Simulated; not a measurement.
Consider a 32-atom cell of Zn(S,O) started in the zinc blende structure, site fractions S 0.938, O 0.062, short-range order -0.07 among the nearest mixed sites of the first mixed sublattice (0 is random, a negative value favours unlike neighbours), space group I-43m at the end, an ordered arrangement that its symmetry holds. Its start:

```yaml
crystal:
  lattice:
    - [-5.39914, 5.39914, 5.39914]
    - [5.39914, -5.39914, 5.39914]
    - [5.39914, 5.39914, -5.39914]
  atoms:
    - { symbol: Zn, position: [0.00001, 0.25166, 0.75001] }
    - { symbol: Zn, position: [0.00001, 0.50001, 0.50166] }
    - { symbol: Zn, position: [0.99999, 0.75165, 0.25000] }
    - { symbol: Zn, position: [0.25165, 0.00000, 0.74999] }
    - { symbol: Zn, position: [0.99999, 0.00000, 0.00165] }
    - { symbol: Zn, position: [0.24834, 0.24835, 0.49835] }
    - { symbol: Zn, position: [0.25165, 0.49999, 0.25000] }
    - { symbol: Zn, position: [0.50000, 0.75165, 0.74999] }
    - { symbol: Zn, position: [0.27868, 0.77868, 0.02868] }
    - { symbol: Zn, position: [0.50000, 0.00000, 0.47132] }
    - { symbol: Zn, position: [0.50000, 0.22132, 0.25000] }
    - { symbol: Zn, position: [0.75166, 0.50001, 0.75001] }
    - { symbol: Zn, position: [0.50000, 0.49999, 0.00165] }
    - { symbol: Zn, position: [0.74835, 0.74834, 0.49835] }
    - { symbol: Zn, position: [0.72132, 0.00000, 0.25000] }
    - { symbol: Zn, position: [0.74835, 0.24835, 0.99834] }
    - { symbol: S, position: [0.25270, 0.50852, 0.00270] }
    - { symbol: S, position: [0.25270, 0.75270, 0.75852] }
    - { symbol: S, position: [0.25583, 0.00000, 0.49730] }
    - { symbol: S, position: [0.50000, 0.24730, 0.00583] }
    - { symbol: S, position: [0.25583, 0.24730, 0.25000] }
    - { symbol: S, position: [0.50000, 0.50000, 0.75000] }
    - { symbol: S, position: [0.50000, 0.75583, 0.49730] }
    - { symbol: S, position: [0.74730, 0.00000, 0.00583] }
    - { symbol: O, position: [0.50000, 0.00000, 0.25000] }
    - { symbol: S, position: [0.74417, 0.24417, 0.74148] }
    - { symbol: S, position: [0.74417, 0.49148, 0.49417] }
    - { symbol: S, position: [0.00852, 0.75270, 0.00270] }
    - { symbol: S, position: [0.74730, 0.75583, 0.25000] }
    - { symbol: S, position: [0.00000, 0.00000, 0.75000] }
    - { symbol: S, position: [0.99148, 0.24417, 0.49417] }
    - { symbol: S, position: [0.00000, 0.50000, 0.25000] }
```

The mixing enthalpy is taken against the end members in the zinc blende type (which need not be the stable form of ZnO), relaxed in the same cell and mesh.

Calculation: PBE (plane waves to 420 eV, PAW). Scalar-relativistic, without spin–orbit coupling; PBE gaps are too small against experiment. Its k-point mesh 3×3×3, Fermi–Dirac width 0.01 eV.

**Question.** Predict the alloy's volume, bond lengths, mixing enthalpy and gap.

**Answer.** 
| Item | Value |
|---|---|
| volume per atom | 19.57 Å³ |
| S–Zn bonds (within 1.22 times the sum of covalent radii) | 2.354 Å on average, from 2.337 to 2.377 (60) |
| O–Zn bonds (within 1.22 times the sum of covalent radii) | 2.072 Å on average, from 2.072 to 2.072 (4) |
| mixing enthalpy per site of the mixed sublattice | 34 meV |
| departure of the mean lattice parameter from Vegard's line | under 0.15 %, inside the noise of the relaxations |
| PBE gap over the mesh and listed points off it | 1.69 eV |
